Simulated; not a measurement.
We consider MgO2H2 (P-3m1, No. 164), described by LDA (PAW).

Run with plane-wave cutoff 520 eV, 12×12×8 k mesh (along the axes of the cell as run), Fermi–Dirac smearing 0.01 eV, scalar-relativistic PAW data made under PBE.

Computed at the level's own relaxed cell.

```xyz
5
Lattice="1.5495 -2.6838 0.0000 1.5495 2.6838 0.0000 0.0000 0.0000 4.4416" Properties=species:S:1:pos:R:3 pbc="T T T"
Mg     0.0000     0.0000     0.0000
H      1.5495     0.8946     2.0095
H      1.5495    -0.8946     2.4321
O      1.5495     0.8946     1.0328
O      1.5495    -0.8946     3.4088
```

**Question.** List the 11 lowest band energies at Γ above −25 eV (eV, relative to the valence band maximum), grouping those that round alike.

**Answer.** At Γ: -18.33, -16.54, -7.11, -2.99, -0.84 (×2), 0.00 (×2), 4.67, 7.95, 13.51.

Note: the volume lies 9 % below that of the published cell.

The program is a quantum-chemistry and plane-wave code.
